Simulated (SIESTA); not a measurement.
How far to go with shifted k-point meshes: Be (P-3m1, 2 atoms in the cell)

```
CELL_PARAMETERS angstrom
      1.13928    -1.97328     0.00000
      1.13928     1.97328     0.00000
      0.00000     0.00000     3.56210
ATOMIC_POSITIONS crystal
  Be 0.33333 0.66667 0.26404
  Be 0.66667 0.33333 0.75000
```

Method: GGA PBE, numerical atomic orbitals DZP, PseudoDojo PBE standard norm-conserving potentials (rewritten from UPF to PSML) run with SIESTA.

Base settings: XC.functional = GGA; XC.authors = PBE; potentials = PseudoDojo PBE standard; PAO.BasisSize = DZP; PAO.EnergyShift = 0.005 Ry; MeshCutoff = 300 Ry; kgrid.MonkhorstPack = 14 14 8; OccupationFunction = FD; ElectronicTemperature = 1160.45 K; PAO.Polarization.NonPerturbative = true.

Only quantities that move along the ladder and can be compared are tabulated.

The starting cell has typed, rounded lattice constants, without a prior relaxation at this level. Its lattice was rescaled by up to half a per cent. One atom was moved a little off its site on purpose. Values carry the incompleteness of an atom-centred basis.

```tsv
kgrid.MonkhorstPack	free energy less the last step's (meV/atom)	pressure (GPa)	largest difference of a force vector from the last step's (eV/Å)
3 3 2 shifted by 0.5 0.5 0.5	-171.98	-4.36	0.226
4 4 3 shifted by 0.5 0.5 0.5	-55.28	0.10	0.127
6 6 3 shifted by 0.5 0.5 0.5	-46.74	-0.44	0.095
7 7 4 shifted by 0.5 0.5 0.5	-16.76	-0.27	0.016
9 9 5 shifted by 0.5 0.5 0.5	-0.18	-0.44	0.019
12 12 7 shifted by 0.5 0.5 0.5	2.33	-0.34	0.011
14 14 8 shifted by 0.5 0.5 0.5	-1.55	-0.37	0.005
17 17 10 shifted by 0.5 0.5 0.5	-0.88	-0.40	0.011
21 21 12 shifted by 0.5 0.5 0.5	-0.40	-0.39	0.000
29 29 16 shifted by 0.5 0.5 0.5	0.00	-0.38	0.000
```

Coarsest kgrid.MonkhorstPack that holds the free energy within 5 meV/atom of the last step, with all finer ones: 9 9 5 shifted by 0.5 0.5 0.5; the step before is off by 17 meV/atom.

Coarsest kgrid.MonkhorstPack that holds the pressure within 0.2 GPa of the last step, with all finer ones: 6 6 3 shifted by 0.5 0.5 0.5; the step before is off by 0.47 GPa.
